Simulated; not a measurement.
A calculation on the metastable orange form of HgI₂ (not the stable red form, which has the same space group but a smaller cell; P4₂/nmc, No. 137; start mp-568742) returned lattice constant a 8.658 Å, lattice parameter c 11.914 Å, equilibrium volume per atom 37.21 Å³/atom.

Question: Which level of theory produced these numbers?
A. LDA
B. r²SCAN
C. PBEsol
D. PBE

Answer: A, LDA

The others give: r²SCAN 8.996 Å, 12.806 Å, 43.18 Å³/atom; PBEsol 8.842 Å, 12.366 Å, 40.28 Å³/atom; PBE 9.141 Å, 14.041 Å, 48.89 Å³/atom.

Unless a cell is named, each level is at its own relaxed cell (LDA 37.21, PBE 48.89, PBEsol 40.28, r²SCAN 43.18 Å³/atom).

Caveats: the relaxation could not lower the start's symmetry, so the cell can be a saddle point above a distorted one (r²SCAN, PBEsol, PBE, LDA). The program's density-functional and Hartree–Fock values are scalar-relativistic unless marked +SOC, with PAW data made under PBE.

A start named mp-… is a Materials Project structure, which can be a computed phase never made.
